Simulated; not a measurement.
Start from SiSe₂ (space group Ibam, No. 72; made of chains).

```yaml
crystal:
  lattice:
    - [-3.12043, 4.99928, 2.93889]
    - [3.12043, -4.99928, 2.93889]
    - [3.12043, 4.99928, -2.93889]
  atoms:
    - { symbol: Se, position: [0.87940, 0.79707, 0.67647] }
    - { symbol: Se, position: [0.37940, 0.70293, 0.08233] }
    - { symbol: Se, position: [0.62060, 0.29707, 0.91767] }
    - { symbol: Se, position: [0.12060, 0.20293, 0.32353] }
    - { symbol: Si, position: [0.75000, 0.75000, 0.00000] }
    - { symbol: Si, position: [0.25000, 0.25000, 0.00000] }
```

Cartesian axes are those of the cell as printed.

All numbers come from r2SCAN (plane waves to 500 eV, PAW, no spin-orbit coupling).

Base values:

Smallest direct gap: 2.43 eV
Shortest interatomic distance: 2.284 Å

Perturbation: uniaxial stress, 1 GPa tension along z; all other stress components relax to zero.

Q: What does the calculation give for the smallest direct gap, energy relative to the base and shortest interatomic distance after the change?

A: The smallest direct gap falls by 0.01 eV, from 2.43 eV to 2.42 eV; the energy rises by 1.1 meV/atom; the shortest interatomic distance rises by 0.004 Å to 2.288 Å.

Load acts through the strain it causes; cell and atoms are relaxed under it. Stability under load was not tested beyond the relaxation. No dispersion term is included, though the crystal is made of layers, chains or molecules, so its spacings can come out too wide.

The program is a first-principles code.
